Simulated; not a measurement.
Starting structure for O on the 1x1 (111) surface of fcc Au (the real clean face reconstructs), one in a 2x2 cell, started at the site 'bridge Au-Au (span 2.9 Å)'.

```
CELL_PARAMETERS angstrom
      5.87918     0.00000     0.00000
     -2.93959     5.09152     0.00000
      0.00000     0.00000    26.50000
ATOMIC_POSITIONS crystal
  Au 0.16667 0.33333 0.36414
  Au 0.16667 0.83333 0.36414
  Au 0.66667 0.33333 0.36414
  Au 0.66667 0.83333 0.36414
  Au 0.33333 0.16667 0.45529
  Au 0.33333 0.66667 0.45529
  Au 0.83333 0.16667 0.45529
  Au 0.83333 0.66667 0.45529
  Au 0.00000 0.00000 0.54471
  Au 0.00000 0.50000 0.54471
  Au 0.50000 0.00000 0.54471
  Au 0.50000 0.50000 0.54471
  Au 0.16667 0.33333 0.63586
  Au 0.16667 0.83333 0.63586
  Au 0.66667 0.33333 0.63586
  Au 0.66667 0.83333 0.63586
  O  0.16667 0.08333 0.69096
```

Method: PBE (plane waves to 420 eV, PAW).

Slab: 17 atoms, 7.2 Å thick at the start under the adsorbate (thin: gaps and levels are the slab's own); k 6x6x1, smearing 0.1 eV, dipole-corrected; 8 atoms held, the rest relaxed; held to the start's symmetry, so lower structures may exist; spin-polarised, no spin-orbit, no U, no dispersion correction. Held atoms (counted from 1): 1, 2, 3, 4, 5, 6, 7, 8.

Question: Which atoms move most when this structure relaxes, how far, and what energy is gained?

Answer: the energy falls by 0.59 eV. At the end it is bonded to 3 Au. In PBE it is, or lies within 0.03 eV of, the lowest of the starts that converged. Moves over a fifth of the largest (Å, atoms counted from 1):

| atom | Δx | Δy | Δz |
|---|---|---|---|
| O17 | 0.73 | 0.42 | -0.27 |

Path of the relaxation:

```csv
step,E − E_final (eV),largest force component (eV/Å)
1,0.591,0.847
2,0.520,0.870
4,0.249,0.489
5,0.102,0.365
6,0.033,0.490
7,0.018,0.148
9,0.000,0.005
10,0.000,0.006
```
